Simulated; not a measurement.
This concerns the energy change on adding N to slab B from N2 (gas). Reaction: cell B + 1/2 N2 (gas) → cell A. Negative: the products are lower in energy.

Cell A: a slab of Mo (bcc, Im-3m) cut along (110), 25 atoms, oblique cell of 5.48 × 8.94 Å (28.3 Å²), symmetry Cm within 0.02 Å, 12.2 Å thick under 16 Å of vacuum, in-plane vectors held at the crystal's; planes from bottom to top: Mo4 × 6 | N, its two faces unlike (dipole correction applied); added, foreign or displaced atoms, above the top plane: N bound to 3 Mo at 1.95–2.13 Å; against B it holds N more, on a cell with four atoms a plane; spin state with PBE: run without spin, k-point mesh 15×9×1.
```
Mo24N
1.0
    5.47516     0.00000     0.00000
   -7.30022     5.16203     0.00000
    0.00000     0.00000    28.42355
Mo N
24 1
Direct
  0.00094   0.00453   0.28430
  0.00085   0.75429   0.35934
  0.00084   0.50440   0.43863
  0.00082   0.25284   0.51701
  0.00079   0.00426   0.59615
  0.00077   0.74695   0.67380
  0.00094   0.50469   0.28420
  0.00083   0.25489   0.35927
  0.00088   0.00475   0.43812
  0.00081   0.75608   0.51706
  0.00081   0.50644   0.59440
  0.00080   0.26679   0.67057
  0.50100   0.00450   0.28479
  0.50102   0.75457   0.35974
  0.50069   0.50427   0.43893
  0.50315   0.25526   0.51765
  0.49985   0.00390   0.59746
  0.50247   0.75388   0.67485
  0.50076   0.50438   0.28480
  0.50066   0.25439   0.35975
  0.50099   0.00440   0.43893
  0.49851   0.75295   0.51764
  0.50180   0.50487   0.59746
  0.49907   0.25219   0.67485
  0.00077   0.95201   0.71220
```

Cell B: a slab of Mo (bcc, Im-3m) cut along (110), 24 atoms, oblique cell of 5.48 × 8.94 Å (28.3 Å²), symmetry Cmme within 0.02 Å, 11.0 Å thick under 16 Å of vacuum, in-plane vectors held at the crystal's; planes from bottom to top: Mo4 × 6; all atoms within 0.5 Å of the crystal's sites, so no reconstruction; spin state with PBE: run without spin, k-point mesh 15×9×1.
```
Mo
1.0
    5.47516     0.00000     0.00000
   -7.30022     5.16203     0.00000
    0.00000     0.00000    27.17613
Mo
24
Cartesian
 -1.82505   5.16203   8.09129
  0.00000   3.87152  10.22290
  1.82505   2.58102  12.46969
  3.65011   1.29051  14.70644
 -1.82505   5.16203  16.95323
  0.00000   3.87152  19.08484
  1.82505   2.58102   8.09129
  3.65011   1.29051  10.22290
 -1.82505   5.16203  12.46969
  0.00000   3.87152  14.70644
  1.82505   2.58102  16.95323
  3.65011   1.29051  19.08484
 -4.56263   5.16203   8.09129
 -2.73758   3.87152  10.22290
 -0.91253   2.58102  12.46969
  0.91253   1.29051  14.70644
 -4.56263   5.16203  16.95323
 -2.73758   3.87152  19.08484
 -0.91253   2.58102   8.09129
  0.91253   1.29051  10.22290
 -4.56263   5.16203  12.46969
 -2.73758   3.87152  14.70644
 -0.91253   2.58102  16.95323
  0.91253   1.29051  19.08484
```

Reference: an isolated N2 molecule (singlet) in a box of 11 × 11 × 13 Å.

Plane-wave PAW calculations with the program, its default PAW set, cutoff 420 eV. The structures are at rest with PBE, within the held lattices. Neutral cells; Fermi-Dirac smearing of at most 0.10 eV in the solids, energies taken to zero width. Larger cells are relaxed from a start prepared with the learned potential CHGNet till forces fall under 0.03 eV/Å, which some starts already meet. A dispersion term (D3(BJ), or D4 for r2SCAN) was computed beside these levels and is taken off wherever the name lacks it. Space groups of crystals are read within 0.01 Å. No zero-point or thermal terms. The structures are the rest points that the relaxations reached, not proven lowest. No Hubbard U is applied. No correction for cell size. Cell A has symmetry Cm within 0.02 Å and got no random move, so less symmetric positions, which may lie lower, weren't tried.

Question: Predict the value from PBE.

Answer: -1.73 eV, for cell B + 1/2 N2 (gas) → cell A.
